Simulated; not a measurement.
The structure below was relaxed with PBEsol, no spin-orbit coupling, at pressure 1.5 GPa.

```yaml
crystal:
  lattice:
    - [0.00000, 4.72893, 4.72893]
    - [4.72893, 0.00000, 4.72893]
    - [4.72893, 4.72893, 0.00000]
  atoms:
    - { symbol: Ga, position: [0.50000, 0.50000, 0.50000] }
    - { symbol: V, position: [0.68814, 0.10395, 0.10395] }
    - { symbol: V, position: [0.10395, 0.10395, 0.10395] }
    - { symbol: V, position: [0.10395, 0.10395, 0.68814] }
    - { symbol: S, position: [0.36238, 0.91287, 0.36238] }
    - { symbol: S, position: [0.91287, 0.36238, 0.36238] }
    - { symbol: S, position: [0.36238, 0.36238, 0.36238] }
    - { symbol: S, position: [0.36238, 0.36238, 0.91287] }
    - { symbol: V, position: [0.10395, 0.68814, 0.10395] }
    - { symbol: S, position: [0.39376, 0.86875, 0.86875] }
    - { symbol: S, position: [0.86875, 0.86875, 0.86875] }
    - { symbol: S, position: [0.86875, 0.86875, 0.39376] }
    - { symbol: S, position: [0.86875, 0.39376, 0.86875] }
```

Problem. Find the space group and the Wyckoff positions.

Solution. Space group F-43m (No. 216); a = 9.458 Å, b = 9.458 Å, c = 9.458 Å, α = 90.00°, β = 90.00°, γ = 90.00°

| atom | site | symmetry | x | y | z |
|---|---|---|---|---|---|
| Ga | 4b | -43m | 0.5000 | 0.5000 | 0.5000 |
| V | 16e | .3m | 0.8960 | 0.8960 | 0.8960 |
| S | 16e | .3m | 0.6376 | 0.6376 | 0.6376 |
| S | 16e | .3m | 0.1313 | 0.1313 | 0.1313 |

Problem. Describe the coordination.

Solution. The crystal has 52 atoms in its conventional cell. Cell: a = b = c = 9.458 Å, α = β = γ = 90.00°. Ga sees 4 S at 2.254 Å (tetrahedral). V is surrounded by 3 S at 2.254 Å and 3 S at 2.485 Å. S1 is surrounded by 1 Ga at 2.254 Å and 3 V at 2.485 Å (tetrahedral). S2 is surrounded by 3 V at 2.254 Å (trigonal pyramidal). (Neighbours: up to the widest gap in distance over summed covalent radii, below 1.35, at either atom; cation-cation and far metal-metal contacts left out.)

Load acts through the strain it causes; cell and atoms are relaxed under it. Whether these cells are dynamically stable was not tested. The final runs are not spin-polarised. The cell was made from V4GaS8 (space group F-43m, No. 216) by this change: pressure 1.5 GPa.
